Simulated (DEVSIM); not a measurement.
System: TiN/SiO2/p-Si capacitor, at 300 K.

```tsv
layer (left to right)	material	thickness (nm)	Na (cm⁻³)
1	SiO2	11.0	-
2	Si	910	4e17
```

Metal gate on the left, work function 4.7 eV. Fixed charge at the semiconductor interface 1.3e10 cm⁻² (in units of +e); no interface traps.

This is a model device: material constants are rounded textbook-type values typed into the input, and sizes, dopings and lifetimes were drawn at random. Values at 300 K.

| parameter | SiO2 | Si |
|---|---|---|
| gap (eV) | 9 | 1.124 |
| affinity (eV) | 0.9 | 4.05 |
| permittivity | 3.9 | 11.7 |
| Nc (cm⁻³) | - | 2.86e19 |
| Nv (cm⁻³) | - | 3.1e19 |

Model (solved in DEVSIM): 1D Poisson equation in equilibrium, Boltzmann statistics, complete ionisation; no quantum confinement or tunnelling. Metal contacts follow the ideal Schottky-Mott rule: no Fermi-level pinning, no interface dipoles.

The substrate doping was swept, all else fixed.

```tsv
substrate doping (cm^-3)	minimum of the low-frequency capacitance (μF/cm²)	flat-band voltage (V)
2e16	0.0463	-0.29
4e16	0.0603	-0.31
8e16	0.0760	-0.33
2e17	…	-0.35
4e17	0.127	-0.37
8e17	0.153	-0.39
```

Question: Fill in the missing entries.

Answer: 
- 2e17, minimum of the low-frequency capacitance (μF/cm²): 0.105
